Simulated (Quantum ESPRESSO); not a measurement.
```xyz
1
Lattice="-1.8620 1.8620 1.8620 1.8620 -1.8620 1.8620 1.8620 1.8620 -1.8620" Properties=species:S:1:pos:R:3 pbc="T T T"
Sb     0.0000     0.0000     0.0000
```

Computed with LDA (PZ), GBRV 1.5 ultrasoft (LDA) pseudopotentials (plane waves; Quantum ESPRESSO).

The set-up and first iterations of a Quantum ESPRESSO log for Sb (Im-3m, 1 atom in the cell):

```
     Message from routine setup:
     using ibrav=0 with symmetry is DISCOURAGED, use correct ibrav instead
     G-vector sticks info
     --------------------
     sticks:   dense  smooth     PW     G-vecs:    dense   smooth      PW
     Sum         277     221     99                 2899     2123     627

     bravais-lattice index     =            0
     lattice parameter (alat)  =       6.0945  a.u.
     unit-cell volume          =     174.2544 (a.u.)^3
     number of atoms/cell      =            1
     number of atomic types    =            1
     number of electrons       =        15.00
     number of Kohn-Sham states=           12
     kinetic-energy cutoff     =      20.0000  Ry
     charge density cutoff     =     100.0000  Ry
     scf convergence threshold =      1.0E-10
     mixing beta               =       0.7000
     number of iterations used =            8  plain     mixing
     energy convergence thresh.=      1.0E-04
   [... lines left out ...]
               b(1) = (  0.000000  0.866025  0.866025 )
               b(2) = (  0.866025  0.000000  0.866025 )
               b(3) = (  0.866025  0.866025  0.000000 )

     ./sb_lda_v1.4.uspp.F.UPF
     Pseudo is Ultrasoft + core correction, Zval = 15.0
     Using radial grid of  891 points,  6 beta functions with:
     Q(r) pseudized with  8 coefficients,  rinner =    1.350   1.350   1.350
                                                       1.350   1.350

     atomic species   valence    mass     pseudopotential
     Sb               15.00   121.76000     Sb( 1.00)

     48 Sym. Ops., with inversion, found

   Cartesian axes

     site n.     atom                  positions (alat units)
         1        Sb     tau(   1) = (   0.0000000   0.0000000   0.0000000  )

     number of k points=    47  Gaussian smearing, width (Ry)=  0.0073
                       cart. coord. in units 2pi/alat
        k(    1) = (   0.0000000   0.0000000   0.0000000), wk =   0.0020000
        k(    2) = (   0.0866025   0.0866025   0.0000000), wk =   0.0240000
        k(    3) = (   0.1732051   0.1732051   0.0000000), wk =   0.0240000
   [... 44 lines left out ...]

     Dense  grid:     2899 G-vectors     FFT dimensions: (  20,  20,  20)

     Smooth grid:     2123 G-vectors     FFT dimensions: (  18,  18,  18)

     Initial potential from superposition of free atoms

     starting charge      14.0000, renormalised to      15.0000
     Self-consistent Calculation

     iteration #  1     ecut=    20.00 Ry     beta= 0.70

     total energy              =    -182.56041280 Ry
     estimated scf accuracy    <       1.69737781 Ry

     iteration #  2     ecut=    20.00 Ry     beta= 0.70

     total energy              =    -183.11791370 Ry
     estimated scf accuracy    <       0.10412973 Ry

     iteration #  3     ecut=    20.00 Ry     beta= 0.70

     total energy              =    -183.13795133 Ry
     estimated scf accuracy    <       0.00050442 Ry

     iteration #  4     ecut=    20.00 Ry     beta= 0.70
```

Q: How does the run end?

A: The relaxation ended unconverged. It gives no final result for the task that was set. BFGS stopped after its history had already been reset, with the cell gradient at 2.3 kbar against a threshold of 0.5 kbar. One eigenvalue was also left unconverged on the way. The cutoff of 20 Ry is far too low for this potential, which keeps the 4d electrons in the valence: the huge negative pressure at the start and the collapse of the cell are artefacts of the small basis (Pulay stress), and the cell printed at the end is no equilibrium cell of Sb. The log goes on:

```
     total energy              =    -183.13808015 Ry
     estimated scf accuracy    <       0.00003128 Ry

     iteration #  5     ecut=    20.00 Ry     beta= 0.70

     total energy              =    -183.13808680 Ry
     estimated scf accuracy    <       0.00000004 Ry

     iteration #  6     ecut=    20.00 Ry     beta= 0.70
     End of self-consistent calculation

     the Fermi energy is    12.0488 ev

!    total energy              =    -183.13808682 Ry
     estimated scf accuracy    <          6.5E-11 Ry
     smearing contrib. (-TS)   =      -0.00042638 Ry
     internal energy E=F+TS    =    -183.13766044 Ry

     convergence has been achieved in   6 iterations

     Forces acting on atoms (cartesian axes, Ry/au):

     atom    1 type  1   force =     0.00000000    0.00000000    0.00000000

     Total force =     0.000000     Total SCF correction =     0.000000

          total   stress  (Ry/bohr**3)                   (kbar)     P=    -5307.39
  -0.03607892   0.00000000   0.00000000        -5307.39        0.00        0.00
   0.00000000  -0.03607892   0.00000000            0.00    -5307.39        0.00
   0.00000000   0.00000000  -0.03607892            0.00        0.00    -5307.39

     BFGS Geometry Optimization
     Energy error            =      6.3E+01 Ry
   [... lines left out ...]
     new unit-cell volume =     92.81664 a.u.^3 (    13.75401 Ang^3 )
     the Fermi energy is    22.3300 ev
!    total energy              =    -184.32284717 Ry
     Total force =     0.000000     Total SCF correction =     0.000000
          total   stress  (Ry/bohr**3)                   (kbar)     P=       -2.26
   [... lines left out ...]

     Final enthalpy           =    -184.3228471738 Ry

     File ./tmp/sb.bfgs deleted, as requested
Begin final coordinates
     new unit-cell volume =    108.38782 a.u.^3 (    16.06142 Ang^3 )
     density =     12.58838 g/cm^3

CELL_PARAMETERS (angstrom)
  -1.589429613   1.589429613   1.589429613
   1.589429613  -1.589429613   1.589429613
   1.589429613   1.589429613  -1.589429613

ATOMIC_POSITIONS (angstrom)
Sb               0.0000000000        0.0000000000        0.0000000000
End final coordinates

   JOB DONE.
```

The starting cell comes from a database of computed structures (which also holds hypothetical and non-ambient phases and stackings), without a prior relaxation at this level. Its lattice was rescaled by up to half a per cent. Spin-orbit coupling is off.

The run was DFT, LDA (PZ), plane waves, GBRV 1.5 ultrasoft (LDA) pseudopotentials. Main settings of its input:

| key | value |
|---|---|
| ecutwfc | 20 Ry |
| ecutrho | 100 Ry |
| occupations | smearing |
| smearing | gaussian |
| degauss | 0.0073499 Ry |
| potentials | {Sb: sb_lda_v1.4.uspp.F.UPF} |
| K_POINTS | automatic 10 10 10 0 0 0 |
| conv_thr | 1e-10 Ry |
